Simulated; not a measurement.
GaAs: energy against volume

GaAs (zinc blende, F-43m, 21.985 Å³/atom and stress up to 0.01 GPa in the relaxed cell, cube axes along x, y and z) under an equal strain ε along all three axes. LDA in a plane-wave DFT program (PAW, default set), 420 eV, 10×10×10 Γ-centred mesh, Fermi-Dirac smearing 0.05 eV; ions are relaxed, or left where forces stay under 0.02 eV/Å, within the symmetry of each cell.

Here V stands for volume and E for E less E0.

| volume (Å³/atom) | E less E0 (meV/atom) | pressure (GPa) |
|---|---|---|
| 20.692 | 19.84 | 5.20 |
| 21.010 | 10.96 | 3.75 |
| 21.332 | 4.79 | 2.41 |
| 21.657 | 1.18 | 1.17 |
| 21.985 | 0.00 | 0.01 |
| 22.316 | 1.12 | -1.06 |
| 22.651 | 4.41 | -2.06 |
| 22.989 | 9.76 | -2.97 |
| 23.331 | 17.01 | -3.81 |
| 24.023 | ? | ? |

Task: Fit E against V with the third-order Birch-Murnaghan form, a cubic in V^(-2/3), and predict the withheld value at V = 24.023.

Result: With u = V^(-2/3) - 0.127, the rows have u = 0.005678, 0.004336, 0.003011, 0.001707, 0.000423, -0.000840, -0.002087, -0.003314, -0.004526. Least squares gives E = 0.132 - 593.5·u + 703274·u² + 2220096·u³. Residuals (row less fit): -0.002, -0.002, 0.008, 0.001, -0.007, -0.005, -0.004, 0.018, -0.009; standard error 0.011 (degrees of freedom: 5). Its minimum lies at u = 0.000421, so V0 = (0.127421)^(-3/2) = 21.99. There d²E/du² = 1412000 and d³E/du³ = 1.332e7, so B0 = (4/9) × 21.99^(-7/3) × 1412000 × 0.160218 = 74.3 GPa (the last factor turns the table's units into GPa). At the withheld row, u = -0.006889, so E = 0.132 - 593.5 × (-0.006889) + 703274 × (-0.006889)² + 2220096 × (-0.006889)³ = 36.871 meV/atom. The calculation gives 36.81 meV/atom, 0.061 meV/atom below the prediction (0.2 % of the calculated value). The row lies outside the fitted rows, so this is an extrapolation. From the scatter of the fitted rows alone, a prediction at this place has a standard error of 0.043 meV/atom, so the miss is 1.4 times that.

This level leaves no gap over 0.05 eV at strain 2.00, 3.00 %. Other structures, which can take over under pressure, weren't tried. The same form fitted to the pressure column gives B0' = 4.8. Rows are the converged runs of the series near zero and its far end; series whose fitted rows scatter by over a few per cent of the range, as at a crossing or softening among them, aren't shown in this form.
